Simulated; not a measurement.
```
CELL_PARAMETERS angstrom
      3.99881     0.00000     0.00000
     -1.99941     3.46307     0.00000
      0.00000     0.00000    32.78734
ATOMIC_POSITIONS crystal
  Be 0.00000 0.00000 0.00001
  Te 0.00000 0.00000 0.07521
  Be 0.66667 0.33333 0.10035
  Te 0.66667 0.33333 0.17504
  Be 0.33333 0.66667 0.20004
  Te 0.33333 0.66667 0.27480
  Be 0.00000 0.00000 0.29981
  Te 0.00000 0.00000 0.37456
  Be 0.66667 0.33333 0.39966
  Te 0.66667 0.33333 0.47486
  Be 0.00000 0.00000 0.50000
  Te 0.00000 0.00000 0.57467
  Be 0.33333 0.66667 0.59977
  Te 0.33333 0.66667 0.67496
  Be 0.00000 0.00000 0.70022
  Te 0.00000 0.00000 0.77533
  Be 0.33333 0.66667 0.80048
  Te 0.33333 0.66667 0.87517
  Be 0.66667 0.33333 0.90016
  Te 0.66667 0.33333 0.97491
```

Computed with PBE (plane waves to 420 eV, PAW). No spin–orbit coupling; with elements this heavy it can move edges by tenths of an eV. Its k-point mesh 9×9×2, Fermi–Dirac width 0.01 eV.

Task: Which polytype is this, and how does it compare with the cubic form?

Result: BeTe 10H (hccchchhcc), stacking ACBACABABC, hexagonality 40 %, space group P3m1 (a stacking that need not occur in nature); +1.6 meV/atom against 3C, layer spacing over a = 0.8199 (ideal 0.8165).
